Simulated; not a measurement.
```xyz
2
Lattice="3.0578 0.0000 0.0000 -1.5289 2.6481 0.0000 0.0000 0.0000 5.0017" Properties=species:S:1:pos:R:3 pbc="T T T"
Li     0.0000     0.0000     0.0000
Li     0.0000     3.5308     2.5009
```

Level of theory: PBE (plane waves to 420 eV, PAW). Scalar-relativistic, without spin–orbit coupling. Its k-point mesh 27×27×24, Fermi–Dirac width 0.1 eV.

Q: Which polytype is this, and how does it compare with the cubic form?

A: Li 2H (hh), stacking AC, hexagonality 100 %, space group P6_3/mmc (in a form that need not be the stable one); 0 meV/atom against 3C, layer spacing over a = 0.8179 (ideal 0.8165).
